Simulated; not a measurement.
Start of a relaxation of (BeTe)15/(ZnSe)5 zinc blende (001) superlattice on ZnSe:

```yaml
crystal:
  lattice:
    - [4.05397, 0.00000, 0.00000]
    - [0.00000, 4.05397, 0.00000]
    - [0.00000, 0.00000, 56.30302]
  atoms:
    - { symbol: Be, position: [0.00000, 0.00000, 0.00000] }
    - { symbol: Te, position: [0.50000, 0.00000, 0.02485] }
    - { symbol: Be, position: [0.50000, 0.50000, 0.04970] }
    - { symbol: Te, position: [0.00000, 0.50000, 0.07455] }
    - { symbol: Be, position: [0.00000, 0.00000, 0.09940] }
    - { symbol: Te, position: [0.50000, 0.00000, 0.12425] }
    - { symbol: Be, position: [0.50000, 0.50000, 0.14910] }
    - { symbol: Te, position: [0.00000, 0.50000, 0.17394] }
    - { symbol: Be, position: [0.00000, 0.00000, 0.19879] }
    - { symbol: Te, position: [0.50000, 0.00000, 0.22364] }
    - { symbol: Be, position: [0.50000, 0.50000, 0.24849] }
    - { symbol: Te, position: [0.00000, 0.50000, 0.27334] }
    - { symbol: Be, position: [0.00000, 0.00000, 0.29819] }
    - { symbol: Te, position: [0.50000, 0.00000, 0.32304] }
    - { symbol: Be, position: [0.50000, 0.50000, 0.34789] }
    - { symbol: Te, position: [0.00000, 0.50000, 0.37274] }
    - { symbol: Be, position: [0.00000, 0.00000, 0.39759] }
    - { symbol: Te, position: [0.50000, 0.00000, 0.42244] }
    - { symbol: Be, position: [0.50000, 0.50000, 0.44729] }
    - { symbol: Te, position: [0.00000, 0.50000, 0.47214] }
    - { symbol: Be, position: [0.00000, 0.00000, 0.49698] }
    - { symbol: Te, position: [0.50000, 0.00000, 0.52183] }
    - { symbol: Be, position: [0.50000, 0.50000, 0.54668] }
    - { symbol: Te, position: [0.00000, 0.50000, 0.57153] }
    - { symbol: Be, position: [0.00000, 0.00000, 0.59638] }
    - { symbol: Te, position: [0.50000, 0.00000, 0.62123] }
    - { symbol: Be, position: [0.50000, 0.50000, 0.64608] }
    - { symbol: Te, position: [0.00000, 0.50000, 0.67093] }
    - { symbol: Be, position: [0.00000, 0.00000, 0.69578] }
    - { symbol: Te, position: [0.50000, 0.00000, 0.72063] }
    - { symbol: Zn, position: [0.50000, 0.50000, 0.74578] }
    - { symbol: Se, position: [0.00000, 0.50000, 0.77123] }
    - { symbol: Zn, position: [0.00000, 0.00000, 0.79668] }
    - { symbol: Se, position: [0.50000, 0.00000, 0.82214] }
    - { symbol: Zn, position: [0.50000, 0.50000, 0.84759] }
    - { symbol: Se, position: [0.00000, 0.50000, 0.87304] }
    - { symbol: Zn, position: [0.00000, 0.00000, 0.89849] }
    - { symbol: Se, position: [0.50000, 0.00000, 0.92394] }
    - { symbol: Zn, position: [0.50000, 0.50000, 0.94940] }
    - { symbol: Se, position: [0.00000, 0.50000, 0.97485] }
```

Method: PBE (plane waves to 420 eV, PAW). No spin–orbit coupling. Its k-point mesh 6×6×1, Fermi–Dirac width 0.01 eV.

Held fixed: cell quantities a, b, angles; free forces relaxed under 0.02 eV/Å.

### Question
What does it relax into, and how much energy is released?

### Answer
The energy falls by 0.311 eV, and the end has space group Pmm2, which the start had and the run cannot lower.

```yaml
crystal:
  lattice:
    - [4.05397, 0.00000, 0.00000]
    - [0.00000, 4.05397, 0.00000]
    - [0.00000, 0.00000, 56.40287]
  atoms:
    - { symbol: Be, position: [0.00000, 0.00000, 0.99880] }
    - { symbol: Te, position: [0.50000, 0.00000, 0.02366] }
    - { symbol: Be, position: [0.50000, 0.50000, 0.04847] }
    - { symbol: Te, position: [0.00000, 0.50000, 0.07334] }
    - { symbol: Be, position: [0.00000, 0.00000, 0.09820] }
    - { symbol: Te, position: [0.50000, 0.00000, 0.12306] }
    - { symbol: Be, position: [0.50000, 0.50000, 0.14793] }
    - { symbol: Te, position: [0.00000, 0.50000, 0.17279] }
    - { symbol: Be, position: [0.00000, 0.00000, 0.19766] }
    - { symbol: Te, position: [0.50000, 0.00000, 0.22253] }
    - { symbol: Be, position: [0.50000, 0.50000, 0.24740] }
    - { symbol: Te, position: [0.00000, 0.50000, 0.27226] }
    - { symbol: Be, position: [0.00000, 0.00000, 0.29713] }
    - { symbol: Te, position: [0.50000, 0.00000, 0.32199] }
    - { symbol: Be, position: [0.50000, 0.50000, 0.34686] }
    - { symbol: Te, position: [0.00000, 0.50000, 0.37172] }
    - { symbol: Be, position: [0.00000, 0.00000, 0.39658] }
    - { symbol: Te, position: [0.50000, 0.00000, 0.42144] }
    - { symbol: Be, position: [0.50000, 0.50000, 0.44630] }
    - { symbol: Te, position: [0.00000, 0.50000, 0.47115] }
    - { symbol: Be, position: [0.00000, 0.00000, 0.49601] }
    - { symbol: Te, position: [0.50000, 0.00000, 0.52086] }
    - { symbol: Be, position: [0.50000, 0.50000, 0.54572] }
    - { symbol: Te, position: [0.00000, 0.50000, 0.57057] }
    - { symbol: Be, position: [0.00000, 0.00000, 0.59543] }
    - { symbol: Te, position: [0.50000, 0.00000, 0.62027] }
    - { symbol: Be, position: [0.50000, 0.50000, 0.64513] }
    - { symbol: Te, position: [0.00000, 0.50000, 0.66998] }
    - { symbol: Be, position: [0.00000, 0.00000, 0.69492] }
    - { symbol: Te, position: [0.50000, 0.00000, 0.71942] }
    - { symbol: Zn, position: [0.50000, 0.50000, 0.74906] }
    - { symbol: Se, position: [0.00000, 0.50000, 0.77451] }
    - { symbol: Zn, position: [0.00000, 0.00000, 0.79998] }
    - { symbol: Se, position: [0.50000, 0.00000, 0.82537] }
    - { symbol: Zn, position: [0.50000, 0.50000, 0.85078] }
    - { symbol: Se, position: [0.00000, 0.50000, 0.87619] }
    - { symbol: Zn, position: [0.00000, 0.00000, 0.90159] }
    - { symbol: Se, position: [0.50000, 0.00000, 0.92701] }
    - { symbol: Zn, position: [0.50000, 0.50000, 0.95239] }
    - { symbol: Se, position: [0.00000, 0.50000, 0.97810] }
```
